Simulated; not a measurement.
Base system: YN in the rock salt structure (space group Fm-3m, No. 225; a = 4.896 Å). Axes: x, y, z lie along the cube axes.

Level of theory: r2SCAN (plane waves to 500 eV, PAW, spin-orbit coupling left out).

The change: tensor shear ε_yz = −1.53 % (engineering shear γ = -0.0306), atoms relaxed at fixed cell.

Question: Predict the stress tensor and what it implies for the stiffness.

Answer: Stress of the strained cell less that of the base (GPa, compression positive):
```
  -0.09    0.00    0.00
   0.00    0.06    4.03
   0.00    4.03    0.06
```

Then −Δσ/γ with γ = 2ε = -0.0306 gives secant stiffness values (nonlinear terms included at this strain): C44 ≈ 132 GPa.

As a check, the harmonic strain energy −½ V₀ Δσ:ε is 5.6 meV/atom; the computed energy rise is 5.6 meV/atom.

No phonon test of stability was made.

The program is a quantum-chemistry and plane-wave code.
